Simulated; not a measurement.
**Bi2Se3 with two functionals, Se → Pd**

Start from Bi2Se3 in the Bi2Te3 type structure (space group R-3m, No. 166; a = 4.144 Å, c = 28.445 Å (hexagonal axes)).

(Cell as relaxed with PBE-D3(BJ).)

Levels (PAW, earlier PAW set): PBE-D3(BJ) (420 eV, no SOC); PBEsol-D3(BJ) (420 eV, no spin-orbit coupling).

Each level relaxes its own structure.

```csv
base,PBE-D3(BJ),PBEsol-D3(BJ)
volume per atom,28.21 Å³,26.61 Å³
lattice parameter a,4.144 Å,4.082 Å
band gap,0.16 eV,zero
```

The change: every Se is replaced by Pd, then cell and atoms are relaxed.

```
quantity             PBE-D3(BJ)  PBEsol-D3(BJ)
-------------------  ----------  -------------
lattice parameter a     3.538 Å        3.406 Å
c/a ratio                 8.060          8.503
```

PBE-D3(BJ)'s lattice parameter a lies 0.132 Å above PBEsol-D3(BJ)'s (3.9 %); PBE-D3(BJ)'s c/a ratio lies 0.4436 below PBEsol-D3(BJ)'s. The two levels thus end in clearly different cell shapes, though both keep the space group R-3m. Neither level is exact; PBEsol-D3(BJ) is the comparison here, not a measurement.

With Bi present, leaving out spin-orbit coupling can change the band edges. Stability against distortions was not tested. As relaxed here, Bi2Pd3 is a hypothetical phase, not in the database extracts checked. All final runs are without spin polarisation. Bi2Pd3 changed shape or symmetry markedly on relaxing and may have left the parent's structure type. Gaps under 0.05 eV, about the width of the smearing, are given as zero. The D3 term's C6 switches between coordination references near this geometry, which can add small steps to energies. A zero or small gap of Bi2Se3 can be the functional's error rather than a property of the material.
